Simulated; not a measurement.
Effect of Be on a Cu site, symmetric start on Cu

The reference is a 12-atom supercell of Cu in the fcc (Cu type) structure (space group Fm-3m, No. 225; a = 3.577 Å) at its relaxed geometry.

It is then changed as follows: one Cu atom is replaced by Be, atoms relaxed at fixed cell.

The values are results of r2SCAN, PAW, 500 eV (spin-orbit coupling left out), not measurements. Γ-centred 8×6×8 mesh, Fermi–Dirac width 0.05 eV.

The pressure goes from zero to -3.2 GPa and the energy gained by relaxation amounts to 0.03 eV. The largest displacement of a host atom from its site in the perfect cell amounts to 0.04 Å.

Final structure:

```yaml
crystal:
  lattice:
    - [0.00000, 3.57675, 3.57675]
    - [3.57675, -3.57675, 3.57675]
    - [3.57675, 3.57675, 0.00000]
  atoms:
    - { symbol: Be, position: [0.00000, 0.00000, 0.00000] }
    - { symbol: Cu, position: [0.00000, 0.00000, 0.50000] }
    - { symbol: Cu, position: [0.16464, 0.32822, 0.16464] }
    - { symbol: Cu, position: [0.16464, 0.32822, 0.67073] }
    - { symbol: Cu, position: [0.33333, 0.66230, 0.33333] }
    - { symbol: Cu, position: [0.32927, 0.67178, 0.83536] }
    - { symbol: Cu, position: [0.50000, 0.00000, 0.00000] }
    - { symbol: Cu, position: [0.50000, 0.00000, 0.50000] }
    - { symbol: Cu, position: [0.67073, 0.32822, 0.16464] }
    - { symbol: Cu, position: [0.66667, 0.33770, 0.66667] }
    - { symbol: Cu, position: [0.83536, 0.67178, 0.32927] }
    - { symbol: Cu, position: [0.83536, 0.67178, 0.83536] }
```

Cost of the whole job for the changed cell (relaxation, final SCF and bands): very roughly 4 core-minutes.

In so small a cell the defect repeats every few ångströms: this is an ordered compound, not a dilute defect. The defect started on the symmetric site and kept its symmetry, so it may sit on a saddle. All final runs are without spin polarisation. The defect cell is not spin-polarised.
